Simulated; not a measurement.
Take MoTe₂ (space group P6_3/mmc, No. 194; a = 3.497 Å, c = 13.696 Å; layered, stacked along the Cartesian z axis) as the base.

Computed with PBE-D3(BJ) (PAW, scalar-relativistic without spin-orbit coupling).

Strains are applied to the cell and any free atomic positions relax.

One change was made to it. Results:

The pressure (mean of the normal stresses, compression positive) goes from zero to 6.05 GPa; the gap character changes from indirect, Γ → K–Γ (44 % along) to indirect, K–Γ (81 % along) → K–Γ (44 % along); the largest internal atomic displacement is 0.078 Å; the band gap falls by 0.33 eV to 0.27 eV.

Problem. Which change produced these results?
(A) isotropic strain −2.40 %
(B) isotropic strain −3.00 %
(C) isotropic strain −0.60 %

Solution. B, isotropic strain −3.00 %. For comparison, the band gap in the other runs: isotropic strain −0.60 % gives 0.55 eV; isotropic strain −2.40 % gives 0.35 eV.

Spin-orbit coupling, missing from the scalar runs, can matter with Te. Whether these cells are dynamically stable was not tested. The D3 term's C6 switches between coordination references near this geometry, which can add small steps to energies. The zero or small gap of MoTe2 under isotropic strain −3.00 % can change with the level of theory.
